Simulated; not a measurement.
```xyz
16
Lattice="0.0000 6.0608 6.0608 6.0605 0.0000 6.0608 6.0605 6.0608 0.0000" Properties=species:S:1:pos:R:3 pbc="T T T"
Cd     0.0730     0.0000     0.0000
Cd     2.9572     3.0304     0.0000
Cd     2.9572     0.0000     3.0304
Cd     6.1335     3.0304     3.0304
Cd     0.0730     3.0304     3.0304
Cd     2.9572     6.0608     3.0304
Cd     2.9572     3.0304     6.0608
Cd     6.1335     6.0608     6.0608
S      1.5151     1.5152     1.5152
Se     4.5454     4.5456     1.5152
Se     4.5454     1.5152     4.5456
S      7.5756     4.5456     4.5456
S      1.5151     4.5456     4.5456
Se     4.5454     7.5760     4.5456
Se     4.5454     4.5456     7.5760
S      7.5756     7.5760     7.5760
```

The mixing enthalpy is taken against the end members in the zinc blende type (which need not be the stable form of CdS and CdSe), relaxed in the same cell and mesh.

The numbers are results of PBE (plane waves to 420 eV, PAW), not measurements. No spin–orbit coupling; PBE gaps are too small against experiment. Its k-point mesh 4×4×4, Fermi–Dirac width 0.01 eV.

Question: Give the composition and order of this alloy cell, and its volume, bond lengths, mixing enthalpy and gap.

Answer: A 16-atom cell of Cd(S,Se) started in the zinc blende structure, site fractions S 0.500, Se 0.500, short-range order -0.33 among the nearest mixed sites of the first mixed sublattice (0 is random, a negative value favours unlike neighbours), space group P-4m2 at the end, an ordered arrangement that its symmetry holds.
```
Property                                                                                                Value
----------------------------------------------------------  -------------------------------------------------
volume per atom                                                                                      27.83 Å³
Cd–S bonds (within 1.22 times the sum of covalent radii)         2.583 Å on average, from 2.583 to 2.583 (16)
Cd–Se bonds (within 1.22 times the sum of covalent radii)        2.667 Å on average, from 2.667 to 2.667 (16)
mixing enthalpy per site of the mixed sublattice                                                       12 meV
departure of the mean lattice parameter from Vegard's line  under 0.15 %, inside the noise of the relaxations
PBE gap over the mesh and listed points off it                                                        0.71 eV
gap bowing from this cell (PBE)                                                                        0.2 eV
```
